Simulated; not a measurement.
TiH2: response to strain

Take TiH$_{2}$ (space group I4/mmm, No. 139; a = 3.112 Å, c = 4.332 Å; relaxed with 0.1 eV Fermi–Dirac smearing on a 25×25×25 k-mesh) as the base. The tetragonal distortion depends strongly on these settings: with 0.05 eV smearing on a 20×20×20 mesh, the cell relaxes to a = 3.174 Å, c = 4.147 Å. Axes: x, y, z lie along a, b, c of the conventional cell.

Strains are applied to the cell and any free atomic positions relax; under biaxial strain the out-of-plane vector relaxes too.

Level of theory: PBEsol (PAW, no SOC).

Notes on the quantities. pressure: mean of the normal stresses, compression positive.

```csv
change,pressure,shortest interatomic distance
base,0.0 GPa,1.896 Å
"biaxial strain −2.52 %, plane normal [001], relaxed out of plane",0.6 GPa,1.893 Å
isotropic strain −5.56 %,36.3 GPa,1.790 Å
isotropic strain +5.94 %,?,2.008 Å
uniaxial strain ε_yy = −4.66 %,7.9 GPa,1.857 Å
uniaxial strain ε_zz = −0.97 %,1.5 GPa,1.890 Å
```

What belongs in the blanks?


- isotropic strain +5.94 %, pressure: -18.6 GPa

No phonon test of stability was made. All final runs are without spin polarisation.
